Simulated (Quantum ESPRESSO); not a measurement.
# Convergence series on GeTePb2Se2 (P3m1, 6 atoms in the cell)

```xyz
6
Lattice="4.2255 0.0000 0.0000 -2.1127 3.6594 0.0000 0.0000 0.0000 10.5956" Properties=species:S:1:pos:R:3 pbc="T T T"
Ge     0.0000     0.0000     0.0657
Te     2.1127     1.2198     9.1615
Pb     2.1127     1.2198     3.3198
Pb     0.0000     2.4396     6.9318
Se     0.0000     2.4396     1.6992
Se     0.0000     0.0000     5.3108
```

Method of the run: PBEsol, GBRV 1.5 ultrasoft (PBESOL) pseudopotentials (plane waves; Quantum ESPRESSO 7.5).

The starting cell comes from a database of computed structures (which also holds hypothetical and non-ambient phases and stackings), without a prior relaxation at this level. Its lattice was rescaled by a random factor within 2.5 % of one. Spin-orbit coupling is off.

Held fixed: occupations = smearing; smearing = gaussian; degauss = 0.00147 Ry; K_POINTS = automatic 6 6 2 0 0 0; conv_thr = 1e-09 Ry. Moved along with it: ecutrho, always 5 times ecutwfc. That is a low ratio for ultrasoft potentials, so ΔF shows the error of both cutoffs together, not of ecutwfc alone.

ΔF is the free energy per atom less that of the last row (100 Ry). That row is not fully converged itself: the step from 88 to 100 Ry still moves F by 1.26 meV/atom, so the small values of ΔF are distances from the last row, not from the converged limit.

| ecutwfc | ΔF (meV/atom) | pressure (GPa) | largest force (eV/Å) | gap on the mesh (eV) | plane waves | iterations |
|---|---|---|---|---|---|---|
| 20 Ry | 1825.8 | -50.45 | 0.188 | 0.391 | 1697 | 12 |
| 25 Ry | 297.0 | -9.89 | 0.091 | 0.355 | 2359 | 13 |
| 30 Ry | (withheld) | -1.11 | 0.089 | 0.351 | 3082 | 13 |
| 35 Ry | 9.2 | 0.66 | 0.092 | 0.350 | 3890 | 13 |
| 40 Ry | 6.8 | 0.84 | 0.092 | 0.350 | 4744 | 13 |
| 45 Ry | 5.5 | 0.80 | 0.092 | 0.350 | 5694 | 13 |
| 50 Ry | 4.2 | 0.83 | 0.092 | 0.350 | 6627 | 13 |
| 57 Ry | 3.7 | 0.85 | 0.092 | 0.349 | 8088 | 13 |
| 65 Ry | (withheld) | 0.82 | 0.092 | 0.350 | 9808 | 13 |
| 75 Ry | 1.65 | 0.85 | 0.092 | 0.350 | 12148 | 13 |
| 88 Ry | 1.26 | 0.84 | 0.092 | 0.350 | 15456 | 13 |
| 100 Ry | 0.00 | 0.82 | 0.092 | 0.350 | 18704 | 13 |

Task: What belongs in the gaps?

Result: 
- 30 Ry, ΔF (meV/atom): 43.4
- 65 Ry, ΔF (meV/atom): 2.8
